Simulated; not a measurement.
Consider InSb in the zinc blende structure (space group F-43m, No. 216).

```yaml
crystal:
  lattice:
    - [0.00000, 3.22485, 3.22485]
    - [3.22485, 0.00000, 3.22485]
    - [3.22485, 3.22485, 0.00000]
  atoms:
    - { symbol: In, position: [0.00000, 0.00000, 0.00000] }
    - { symbol: Sb, position: [0.25000, 0.25000, 0.25000] }
```

Cartesian axes are those of the cell as printed.

Calculations: LDA, no spin-orbit coupling.

Strains are applied to the cell and any free atomic positions relax; under biaxial strain the out-of-plane vector relaxes too.

One change was made to it. Results:

The pressure (mean of the normal stresses, compression positive) goes from zero to -1.0 GPa; the energy rises by 5.4 meV/atom; the valley order (the lowest conduction-band minima on the path, energy above the VBM, named in the base's zone) comes out as Γ 0.04 eV; L along [111] 0.09 eV; L along [1-1-1] 0.38 eV; a point along [001], about 0.8 Å⁻¹ from Γ 1.04 eV; the shortest interatomic distance rises by 0.005 Å (2.793 Å → 2.798 Å).

Problem. What was done to the base?
A) biaxial strain +2.08 %, plane normal [111], relaxed out of plane
B) biaxial strain +0.83 %, plane normal [111], relaxed out of plane
C) biaxial strain +1.67 %, plane normal [111], relaxed out of plane

Solution. C, biaxial strain +1.67 %, plane normal [111], relaxed out of plane. For comparison, the valley order in the other runs: biaxial strain +2.08 %, plane normal [111], relaxed out of plane gives L along [111] 0.02 eV; Γ 0.05 eV; L along [1-1-1] 0.37 eV; a point along [001], about 0.8 Å⁻¹ from Γ 1.01 eV; biaxial strain +0.83 %, plane normal [111], relaxed out of plane gives Γ 0.03 eV; L along [111] 0.26 eV; L along [1-1-1] 0.41 eV; a point along [001], about 0.8 Å⁻¹ from Γ 1.09 eV.

Spin-orbit coupling, missing from the scalar runs, can matter with Sb. Whether these cells are dynamically stable was not tested. All final runs are without spin polarisation. LDA wrongly closes the gap of unstrained InSb and puts the s-like Γ level, the real conduction-band minimum, below the top of the valence band. The Γ minimum listed here is instead a p-like level split off by the strain, so these valley orders are LDA's and not those of real InSb.
